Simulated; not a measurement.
Take ZrS2 in the CdI2 type structure (space group P-3m1, No. 164; a = 3.578 Å, c = 5.540 Å; layered, stacked along the Cartesian z axis) as the base. Axes: x lies along a and z along c of the hexagonal cell.

All numbers come from Kohn–Sham DFT with the PBEsol-D3(BJ) functional, run with PAW and 420 eV plane waves, without spin-orbit coupling.

Strains are applied to the cell and any free atomic positions relax; under biaxial strain the out-of-plane vector relaxes too.

One change was made to it. Results:

```json
[
 {"quantity": "pressure (mean of the normal stresses, compression positive)", "base": "0.00 GPa", "after": "0.97 GPa"},
 {"quantity": "smallest direct gap", "base": "1.22 eV", "after": "1.15 eV"}
]
```

Problem. Name the change that was made.
A) biaxial strain +2.31 %, plane normal [001], relaxed out of plane
B) uniaxial strain ε_yy = −2.11 %
C) biaxial strain −0.84 %, plane normal [001], relaxed out of plane
D) uniaxial strain ε_xx = −0.33 %
E) strain tensor (xx, yy, zz, yz, xz, xy) = (+1.59, +0.10, −0.96, −0.53, −0.08, −0.03) %

Solution. C, biaxial strain −0.84 %, plane normal [001], relaxed out of plane. For comparison, the pressure in the other runs: biaxial strain +2.31 %, plane normal [001], relaxed out of plane gives -2.39 GPa; uniaxial strain ε_yy = −2.11 % gives 1.37 GPa; strain tensor (xx, yy, zz, yz, xz, xy) = (+1.59, +0.10, −0.96, −0.53, −0.08, −0.03) % gives -0.68 GPa; uniaxial strain ε_xx = −0.33 % gives 0.21 GPa.

Whether these cells are dynamically stable was not tested.
